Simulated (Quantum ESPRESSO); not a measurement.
**Convergence series on SiS2 (Ibam, 6 atoms in the cell)**

```
SiS2
1.0
    2.88676     4.93107     2.78601
   -2.88676     4.93107     2.78601
   -2.88676    -4.93107     2.78601
Si S
2 4
Direct
  0.75000   0.00000   0.75000
  0.25000   0.00000   0.25000
  0.20144   0.91381   0.88475
  0.79856   0.08619   0.11525
  0.70144   0.68331   0.61525
  0.29856   0.31669   0.38475
```

Method of the run: revPBE, PseudoDojo standard norm-conserving (PBE) pseudopotentials (plane waves; Quantum ESPRESSO).

The starting cell comes from a database of computed structures (which also holds hypothetical and non-ambient phases and stackings), without a prior relaxation at this level. Its lattice was rescaled by a random factor within 2.5 % of one.

Held fixed: ecutwfc = 60 Ry; occupations = fixed; input_dft = revpbe; potentials = {Si: Si.upf, S: S.upf}; K_POINTS = automatic 6 6 6 0 0 0; nbnd = 20; mixing_beta = 0.3.

ΔF is the free energy per atom less that of the last row (1e-13 Ry).

```
conv_thr   ΔF (meV/atom)  pressure (GPa)  largest force (eV/Å)  gap on the mesh (eV)  iterations
---------  -------------  --------------  --------------------  --------------------  ----------
0.0001 Ry           0.11            2.08                 0.088                 3.025           5
1e-05 Ry            0.00            1.88                 0.089                 3.018           8
1e-07 Ry            0.00            1.88                 0.093                 3.018          10
1e-09 Ry            0.00            1.88                 0.092                 3.018          13
1e-11 Ry            0.00            1.88                 0.092                 3.018          15
1e-13 Ry            0.00            1.88                 0.092                 3.018          19
```

Gap on the mesh within 0.05 eV of the last row: from conv_thr = 0.0001 Ry on, the coarsest one. The value it settles on is 3.02 eV at this level of theory and with the other settings as held.

Pressure within 0.1 GPa of the last row: from conv_thr = 1e-05 Ry on; the one before it is off by 0.21 GPa. The value it settles on is 1.88 GPa at this level of theory and with the other settings as held.

Gaps are taken between levels on the mesh.

Left out of this page: 1 run of the series outside the window shown, repeating another row's setting, or not comparable.
